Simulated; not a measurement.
Results of PBE-D4 (PAW) for Y2C (R-3m, No. 166).

Numerical settings: plane-wave cutoff 500 eV, scalar-relativistic PAW data made under PBE.

Computed at the level's own relaxed cell.

**Question.** Predict the equilibrium volume per atom, equilibrium lattice constant a and lattice parameter c.

**Answer.** 
equilibrium volume per atom: 22.46 Å³/atom
equilibrium lattice constant a: 3.581 Å
lattice parameter c: 18.206 Å

Computed values are for the static lattice.

Cost on a shared machine: about 80 core-seconds (a rough figure).

The program is an electronic-structure code.
